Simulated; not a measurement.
Results of r²SCAN (PAW) for MgCO3 (R-3c, No. 167).

Run with plane-wave cutoff 560 eV, 10×10×10 k mesh, Fermi–Dirac smearing 0.01 eV, scalar-relativistic PAW data made under PBE.

Properties against volume:

Shape and atoms are relaxed at each volume.

```
V (Å³/atom)  P (GPa)  direct gap at Γ (eV)  smallest gap on the k mesh (eV)   c (Å)
-----------  -------  --------------------  -------------------------------  ------
8.905           5.07                 6.485                            5.885  14.629
9.091           2.39                 6.508                            5.858  14.790
9.277          -0.01                 6.531                            5.830  14.950
9.462          -2.15                 6.553                            5.799  15.107
9.648          -4.06                 6.575                            5.766  15.263
```

The fundamental gap (5.82 eV at the equilibrium volume, with added k points) lies elsewhere than Γ–Γ.

Note: the bulk modulus comes from volumes at which shape and atoms were relaxed.
